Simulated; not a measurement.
## A computed series for ZrS2: response to strain

Base system: ZrS₂ in the CdI2 type structure (space group P-3m1, No. 164; a = 3.635 Å, c = 5.720 Å; layered, stacked along the Cartesian z axis). Axes: x lies along a and z along c of the hexagonal cell.

Strains are applied to the cell and any free atomic positions relax.

Calculations: plane-wave PAW DFT at the PBE-D3(BJ) level (unnamed code 420 eV), scalar-relativistic without spin-orbit coupling.

Notes on the quantities. energy relative to the base: free energy F.

| uniaxial strain ε_xx (%) | energy relative to the base (meV/atom) |
|---|---|
| -2.5 | 6.1 |
| -2 | 3.9 |
| -1.5 | ? |
| -1 | 1.0 |
| -0.5 | 0.2 |
| 0 | 0.0 |

Problem. Fit ΔE = Aε² + Bε³ (ε in %) to the rows shown and predict the withheld row.

Solution. Least squares on the printed values gives A = 0.979 and B = 0.0013 meV/atom (largest residual 0.0 meV/atom); this predicts 2.2 meV/atom, and the run gives 2.2 meV/atom, in agreement.

No phonon test of stability was made.
